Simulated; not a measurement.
**PBE against r2SCAN: TaN, x(V) = 0.333, 6 atoms, I4/mmm**

The reference is TaN in the rock salt structure (space group Fm-3m, No. 225; a = 4.417 Å).

(Cell as relaxed with PBE.)

Levels (PAW): PBE (420 eV, no spin-orbit coupling); r2SCAN (500 eV, no spin-orbit coupling).

Each level relaxes its own structure.

```tsv
base	PBE	r2SCAN
volume per atom	10.77 Å³	10.62 Å³
lattice parameter a	4.417 Å	4.396 Å
band gap	zero	zero
```

Modification: a fraction x = 0.333 of the Ta sites is given to V, ordered in a cell of 6 atoms (starting symmetry I4/mmm) and fully relaxed.

```csv
quantity,PBE,r2SCAN
deviation of the volume from the linear (Vegard-type) interpolation,+2.0 %,[?]
shortest interatomic distance,2.048 Å,[?]
mixing energy (to 0.01 eV only: unlike meshes or grids),-0.03 eV/atom,[?]
largest site moment,0.73 μB,[?]
```

**Question.** What does r2SCAN give?

**Answer.** 
- deviation of the volume from the linear (Vegard-type) interpolation, r2SCAN: +3.2 %
- shortest interatomic distance, r2SCAN: 2.044 Å
- mixing energy (to 0.01 eV only: unlike meshes or grids), r2SCAN: -0.09 eV/atom
- largest site moment, r2SCAN: 1.58 μB

PBE's deviation of the volume from the linear lies 1.26 % below r2SCAN's; PBE's shortest interatomic distance lies 0.004 Å above r2SCAN's (0.2 %); PBE's mixing energy lies 0.06 eV/atom above r2SCAN's; PBE's largest site moment lies 0.85 μB below r2SCAN's. Neither level is exact; r2SCAN is the comparison here, not a measurement.

Other magnetic orders, which the real material may have, were not ruled out. Each cell is one ordered arrangement of few atoms, which overstates ordering effects compared with a random alloy. No phonon test of stability was made. Seeded moments were not kept for Ta → V. Spin-polarised in the final run: PBE Ta2VN3, r2SCAN Ta2VN3 and r2SCAN VN; the other runs are not. This is not the structure that TaN has at room temperature and ambient pressure.
